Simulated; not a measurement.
H on the (100) surface of germanium (p(2x2) alternately buckled dimers; a constructed slab, bottom: dihydride, held), one in a cell of 66 Å², started at the site 'top Ge #2'

Computed with r2SCAN, at the PBE geometry and the start's symmetry (plane waves to 500 eV, PAW).

Set-up: 41 atoms, 11.3 Å thick at the start with caps and adatoms under the adsorbate (thin: gaps and levels are the slab's own); mesh 3x3x1; 0.01 eV smearing; dipole correction on; single point; on the structure that PBE left under its start's symmetry; spin-polarised, ending with about 0.4 μB a cell, a value that depends on the mesh; orders that need a larger cell were not tried, no spin-orbit, no U, no dispersion correction. The slab shows no gap over 0.04 eV on its mesh. The program's check for a lower electronic state was not made. At the end it is bonded to Ge. In PBE it is, or lies within 0.03 eV of, the lowest of the starts that converged; the order may differ at this level.

```yaml
adsorption energy against ½ H2(g) at the same level: -0.25 eV
work_function_of_the_top_face: 5.12 eV
change_of_the_step_from_the_bottom_to_the_top_vacuum_level_against_the_clean_slab: 0.36 eV
height of the binding atom over the mean of the host atoms within 0.3 Å of the top one: 1.033 Å
nearest_host_atoms_of_the_binding_atom: Ge at 1.56 Å, Ge at 3.37 Å, Ge at 3.37 Å
caution: the clean host was not checked against rearrangement in a larger or rattled cell
note: in the relaxation the adsorbate left its starting site by 0.9 Å
cost: roughly 15 core-minutes
```

A negative adsorption energy means that the adsorbate is more stable on the surface than in its reference.
